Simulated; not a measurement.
```cif
data_La4
_chemical_formula_sum 'La4'
_space_group_name_H-M_alt 'P 1'
_space_group_IT_number 1
_cell_length_a 3.65556
_cell_length_b 3.65556
_cell_length_c 11.74417
_cell_angle_alpha 90.000
_cell_angle_beta 90.000
_cell_angle_gamma 120.000
loop_
_space_group_symop_operation_xyz
  'x, y, z'
loop_
_atom_site_label
_atom_site_type_symbol
_atom_site_fract_x
_atom_site_fract_y
_atom_site_fract_z
_atom_site_occupancy
La1 La 0.00000 0.00000 0.00000 1
La2 La 0.00000 0.00000 0.50000 1
La3 La 0.33333 0.66667 0.25000 1
La4 La 0.66667 0.33333 0.75000 1
```

The cell was generated from the double-hcp structure type, that of lanthanum at ambient conditions, and relaxed within its symmetry.

Q: This cell was relaxed within its symmetry with the program, PBEsol functional, plane-wave PAW. Can a quasi-harmonic thermal-expansion study be run on it?

A: Not as set up; a weak instability, too coarse a mesh or poorly converged bands can cause this, and these were not told apart: in the phonon run of cell 6, where the program stopped, some bands missed the eigensolver's tolerance (phonon / k mesh 3×3×2 / 12×12×4, smearing 0.15 eV). The program stopped with this message:

```
vibrations stand at or below zero in cell 6 (0.111 modes a cell, the lowest at -6.7 cm⁻¹): the crystal is at no minimum there, or its k-points are too few: type the crystal that it becomes, another pressure, or a denser kpoints.mp_grid, in a new run
```

The PAW data sets were generated under PBE and serve the other functionals too.

Keys are those of the program.
